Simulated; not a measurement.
Starting geometry of a relaxation of a model of amorphous Al₂₈O₄₃Li₂, as a machine-learned potential (CHGNet) left it. It is a model cell: composition and starting density were chosen by hand, and all elements were melted together.

```xyz
73
Lattice="9.2355 0.0000 0.0000 0.0000 9.2355 0.0000 0.0000 0.0000 9.2355" Properties=species:S:1:pos:R:3 pbc="T T T"
Al     3.0112     7.1096     0.9536
Al     4.7623     0.6134     1.9702
Al     0.3127     2.4505     1.2241
Al     2.8855     5.0853     8.3147
Al     2.6416     2.7346     3.5756
Al     6.7117     2.6669     6.6376
Al     6.4558     7.2584     1.5786
Al     4.2656     0.6901     5.8190
Al     8.2473     0.6183     2.4243
Al     2.2513     4.9492     5.6750
Al     4.2514     2.2059     8.3715
Al     2.8508     7.8270     3.7765
Al     4.4592     5.4692     3.4370
Al     5.6188     5.2776     8.5532
Al     6.9268     8.4566     4.1528
Al     5.8534     9.0413     8.2610
Al     4.5279     7.2002     6.2515
Al     8.5035     4.2557     8.0151
Al     7.5503     4.4717     1.8832
Al     7.5892     7.0190     6.8411
Al     8.7366     0.8207     8.1744
Al     2.1415     0.5482     0.9191
Al     5.8855     2.5574     3.8419
Al     1.4769     2.1743     7.1189
Al     9.1241     6.4511     4.1041
Al     9.0038     3.2605     4.3719
Al     0.8919     0.2790     4.9240
Al     1.3299     5.1036     1.8810
O      7.3908     3.1776     5.0279
O      4.3259     8.6647     7.3265
O      8.6001     2.4845     7.3133
O      0.6205     4.9163     4.8164
O      8.3899     2.9141     2.6924
O      1.7267     5.6823     0.2811
O      8.4219     0.4554     4.3053
O      3.0069     6.1258     6.8595
O      3.3401     4.1875     4.4159
O      1.7363     3.9871     7.1854
O      1.7230     3.4215     2.1718
O      6.3629     0.9633     2.9107
O      1.9253     8.2498     0.0660
O      5.8931     1.5748     7.9810
O      4.2604     3.9468     8.5282
O      8.2253     1.1177     0.6473
O      5.6896     8.6510     0.7416
O      5.5268     8.6205     5.2417
O      8.9406     5.6012     2.5294
O      2.8182     0.0619     4.8972
O      3.2134     1.7178     7.0117
O      0.7702     0.4246     6.7885
O      3.7783     1.3144     0.5874
O      8.7744     3.9548     0.5066
O      7.7790     8.0710     2.4837
O      1.0944     7.7317     4.1952
O      3.8072     6.6529     4.7130
O      1.2526     2.2595     4.7960
O      3.3511     8.5963     2.1871
O      5.5354     6.8413     2.9671
O      5.3415     2.1047     5.5190
O      7.7717     7.0588     5.0728
O      6.7356     4.1216     7.6972
O      7.5569     8.6489     7.7142
O      5.9088     6.4989     7.1701
O      4.1376     1.9209     3.1583
O      1.2566     1.7510     8.9649
O      5.8712     4.1695     2.9136
O      0.9547     0.9375     2.2218
O      2.7753     6.1143     2.5134
O      4.2101     6.2632     0.0025
O      6.7670     5.7048     0.7180
O      8.7650     5.9545     7.5569
Li     2.3631     8.6285     7.4772
Li     0.4964     6.9706     8.8323
```

All values below come from PBE, scalar-relativistic without spin-orbit coupling (plane waves to 420 eV, PAW). Sampling: the zone centre alone; Fermi-Dirac width 0.02 eV; no spin polarisation. The cell may change its volume and shape.

Bonds are counted up to Al-Al 2.66 Å, Al-O 2.50 Å, Al-Li 2.76 Å, O-O 1.58 Å, O-Li 2.33 Å, Li-Li 2.86 Å. Two cations that share two anions don't count as bonded, nor two that share one unless they lie closer than Al-Al 2.59 Å, Al-Li 2.69 Å, Li-Li 2.78 Å.

Q: What does the relaxation do?

A: The energy falls by 9 meV/atom in 16 steps, and the largest force component goes from 0.26 to 0.015 eV/Å. Self-consistency was reached. The volume changes by -1.9 %, to 773.1 Å³ (the energy change holds a step of up to some meV/atom where a fresh plane-wave basis is taken at the new cell). Stress components of up to 0.0 GPa stay. Mean coordination at one set of cut-offs (metal atoms count anions alone where O, N, F or Cl are present): Al 4.82 to 4.89, O 3.28 to 3.33, Li 3.00 to 3.00.

Q: How do the atoms move (Å, apart from the cell's own change and a common shift)?

A: 
```tsv
atom	dx	dy	dz
Al15	-0.02	-0.15	-0.02
Al18	0.15	0.03	-0.03
O55	-0.09	-0.05	0.05
O29	0.01	0.11	0.00
O38	-0.10	0.02	0.02
Li72	-0.06	0.07	0.04
O58	0.03	0.06	0.08
Li73	-0.03	-0.02	0.09
Al10	0.07	0.06	-0.02
Al24	-0.03	0.00	-0.08
O40	0.00	0.07	-0.05
O71	0.06	0.05	0.00
Al25	0.01	-0.06	0.03
O36	0.01	-0.01	0.07
Al8	0.03	-0.04	0.05
Al7	-0.06	-0.01	-0.03
O39	0.05	0.03	-0.04
O46	0.00	-0.05	0.04
O61	0.06	0.00	0.00
O53	0.00	0.01	-0.06
O50	-0.02	-0.04	-0.04
O62	0.01	-0.04	0.05
O31	0.02	-0.04	-0.04
O35	-0.04	-0.04	0.00
O63	-0.02	-0.05	-0.01
O67	0.01	0.05	0.00
Al6	0.05	0.00	-0.02
O60	-0.01	-0.05	0.01
O30	-0.05	0.01	0.02
O69	0.03	0.02	0.04
O59	0.03	-0.04	-0.02
O34	-0.04	0.02	0.01
O37	0.05	-0.01	0.00
Al16	-0.01	0.02	0.04
O32	0.04	0.01	-0.01
O44	-0.05	0.00	0.01
Al17	-0.01	0.00	0.04
O41	-0.04	-0.01	0.00
O45	-0.04	-0.02	0.00
O65	-0.01	-0.03	-0.03
Al9	-0.04	0.00	0.01
Al27	-0.01	-0.04	-0.01
O54	-0.02	0.00	-0.04
O64	-0.02	0.01	-0.03
Al5	-0.02	0.00	-0.03
Al26	0.02	0.02	-0.02
Al14	0.03	-0.01	-0.01
O51	0.03	0.01	-0.01
Al12	0.03	-0.01	-0.01
Al2	0.01	0.03	-0.01
O66	0.01	0.03	0.01
O52	0.03	-0.01	-0.01
Al4	-0.02	0.01	0.02
Al1	0.00	0.03	-0.01
Al20	0.02	-0.02	0.01
Al22	-0.02	0.01	-0.02
Al3	-0.02	0.01	-0.02
O48	0.02	0.00	-0.02
O42	0.02	0.00	-0.02
O33	-0.01	0.02	-0.01
O68	0.02	0.02	0.00
O70	0.01	-0.01	0.02
O43	-0.02	0.01	0.00
O47	-0.01	-0.01	0.02
Al23	-0.01	0.02	0.00
Al21	0.01	0.00	0.02
Al28	0.00	-0.02	-0.01
Al11	0.00	0.01	0.01
O49	0.00	0.02	0.00
Al19	-0.01	-0.01	-0.01
Al13	0.01	0.00	0.01
O56	0.00	0.00	0.01
O57	0.00	0.00	0.00
```
